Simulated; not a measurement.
```
CELL_PARAMETERS angstrom
      3.00776     0.00000     0.00000
      0.00000     3.00776     0.00000
      0.00000     0.00000    21.43168
ATOMIC_POSITIONS crystal
  Mg 0.00000 0.00000 0.99954
  O  0.50000 0.50000 0.00070
  Mg 0.50000 0.50000 0.09974
  O  0.00000 0.00000 0.09954
  Mg 0.00000 0.00000 0.19888
  O  0.50000 0.50000 0.19892
  Mg 0.50000 0.50000 0.29816
  O  0.00000 0.00000 0.29815
  Mg 0.00000 0.00000 0.39739
  O  0.50000 0.50000 0.39740
  Mg 0.50000 0.50000 0.49667
  O  0.00000 0.00000 0.49663
  Mg 0.00000 0.00000 0.59581
  O  0.50000 0.50000 0.59601
  Mg 0.50000 0.50000 0.69601
  O  0.00000 0.00000 0.69485
  Zn 0.00000 0.00000 0.79688
  O  0.50000 0.50000 0.79604
  Zn 0.50000 0.50000 0.89867
  O  0.00000 0.00000 0.89950
```

All values below come from PBE (plane waves to 420 eV, PAW). Spin–orbit coupling is left out; PBE gaps are too small against experiment. Its k-point mesh 8×8×1, Fermi–Dirac width 0.01 eV.

**Question.** This cell holds two materials in layers. Name them, and give its gap.

**Answer.** A (001) superlattice of 8 layers of MgO and 2 of ZnO (both in the rock salt type), in-plane lattice that of MgO; the cell holds Mg8O10Zn2 (ZnO held in this type, which need not be the stable form).
The strain of bulk ZnO held on this lattice, in plane and along the normal is -1.76 %, then +2.43 % and the PBE gap of the superlattice over the mesh and listed points off it is 2.25 eV.
